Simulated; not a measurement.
## Worked sum: formation energy of B6P (R-3m) from the elements

Consider the formation energy of B6P (R-3m) from the elements. Reaction: P (black phosphorus) + 6 B (R-3m) → B6P (R-3m). The sign is products less reactants. The value is per atom of the solid.

B6P (R-3m), 14 atoms in the cell; this is a cell whose start was taken from, or built on, an entry of a structure database, and that this text hasn't matched to a measured one. Conventional cell: a = b = 5.955 Å, c = 11.751 Å, α = β = 90.00°, γ = 120.00°.

Setting: static, neutral cells (PAW) whose structures rest at the PBE+D3(BJ) level. The program runs with its default PAW set. Other levels take these structures. The lattices are those relaxed with PBE+D3(BJ), so at other levels the solids can be strained, which adds to the spread. A dispersion term (D3(BJ), or D4 for r2SCAN) was computed beside these levels and is taken off wherever the name lacks it.

Total energies of the cells in eV, at zero smearing width. They compare only within one column; the weights balance every element.

```json
[
 {"cell": "B6P (R-3m)", "atoms": "14", "weight": "+2", "r2SCAN": "-3401.52148", "RPBE": "-3405.91981"},
 {"cell": "P (black phosphorus)", "atoms": "4", "weight": "−1", "r2SCAN": "-3036.47913", "RPBE": "-3035.41483"},
 {"cell": "B (R-3m)", "atoms": "12", "weight": "−2", "r2SCAN": "-1878.62213", "RPBE": "-1883.98291"}
]
```

r2SCAN: 2 × (-3401.52148) − (-3036.47913) − 2 × (-1878.62213) = -9.320 eV; dividing by 28 atoms gives -0.33 eV/atom.

RPBE: 2 × (-3405.91981) − (-3035.41483) − 2 × (-1883.98291) = -8.459 eV; dividing by 28 atoms gives -0.30 eV/atom.

What follows from the r2SCAN value: A formula unit of B6P has 7 atoms, so it forms with -0.3328 × 7 = -2.330 eV, or -224.8 kJ/mol at 96.485 kJ/mol per eV.
